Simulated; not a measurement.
```yaml
crystal:
  lattice:
    - [4.68450, 0.00000, 0.00000]
    - [-2.34225, 4.05689, 0.00000]
    - [0.00000, 0.00000, 26.89416]
  atoms:
    - { symbol: In, position: [0.00000, 0.00000, 0.00038] }
    - { symbol: Sb, position: [0.00000, 0.00000, 0.10760] }
    - { symbol: In, position: [0.66667, 0.33333, 0.14338] }
    - { symbol: Sb, position: [0.66667, 0.33333, 0.25010] }
    - { symbol: In, position: [0.33333, 0.66667, 0.28584] }
    - { symbol: Sb, position: [0.33333, 0.66667, 0.39263] }
    - { symbol: In, position: [0.00000, 0.00000, 0.42838] }
    - { symbol: Sb, position: [0.00000, 0.00000, 0.53511] }
    - { symbol: In, position: [0.66667, 0.33333, 0.57102] }
    - { symbol: Sb, position: [0.66667, 0.33333, 0.67827] }
    - { symbol: In, position: [0.00000, 0.00000, 0.71420] }
    - { symbol: Sb, position: [0.00000, 0.00000, 0.82135] }
    - { symbol: In, position: [0.66667, 0.33333, 0.85729] }
    - { symbol: Sb, position: [0.66667, 0.33333, 0.96444] }
```

Level of theory: PBE (plane waves to 420 eV, PAW). No spin–orbit coupling; with elements this heavy it can move edges by tenths of an eV. Its k-point mesh 12×12×2, Fermi–Dirac width 0.01 eV.

Problem. Which polytype is this, and how does it compare with the cubic form?

Solution. InSb 7H (hccchhh), stacking ACBACAC, hexagonality 57 %, space group P3m1 (a stacking that need not occur in nature); +6.2 meV/atom against 3C, layer spacing over a = 0.8202 (ideal 0.8165).
